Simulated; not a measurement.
## TlBiS2, response to strain

Take TlBiS2 (space group R-3m, No. 166) as the base.

```xyz
4
Lattice="2.0786 1.2001 7.4447 -2.0786 1.2001 7.4447 0.0000 -2.4002 7.4447" Properties=species:S:1:pos:R:3 pbc="T T T"
Tl     0.0000     0.0000    11.1671
Bi     0.0000     0.0000     0.0000
S      0.0000     0.0000     5.8776
S      0.0000     0.0000    16.4566
```

Cartesian axes are those of the cell as printed.

Strains are applied to the cell and any free atomic positions relax.

Calculations: PBE (plane waves to 420 eV, PAW, no SOC).

Notes on the quantities. pressure: mean of the normal stresses, compression positive; energy relative to the base: free energy F.

```csv
change,pressure,largest internal atomic displacement,energy relative to the base
base,0.00 GPa,–,0 meV/atom
uniaxial strain ε_zz = −3.00 %,1.24 GPa,0.027 Å,(withheld)
uniaxial strain ε_zz = −2.40 %,0.97 GPa,0.021 Å,+3.0 meV/atom
uniaxial strain ε_zz = −1.80 %,0.72 GPa,(withheld),(withheld)
uniaxial strain ε_zz = −1.20 %,0.47 GPa,0.011 Å,(withheld)
uniaxial strain ε_zz = −0.60 %,0.23 GPa,–,+0.2 meV/atom
```

### Question
Fill in the withheld entries from the trend.

### Answer

- uniaxial strain ε_zz = −3.00 %, energy relative to the base: +4.7 meV/atom
- uniaxial strain ε_zz = −1.80 %, largest internal atomic displacement: 0.016 Å
- uniaxial strain ε_zz = −1.80 %, energy relative to the base: +1.7 meV/atom
- uniaxial strain ε_zz = −1.20 %, energy relative to the base: +0.7 meV/atom

Stability against distortions was not tested.

The program is a code for electronic structure.
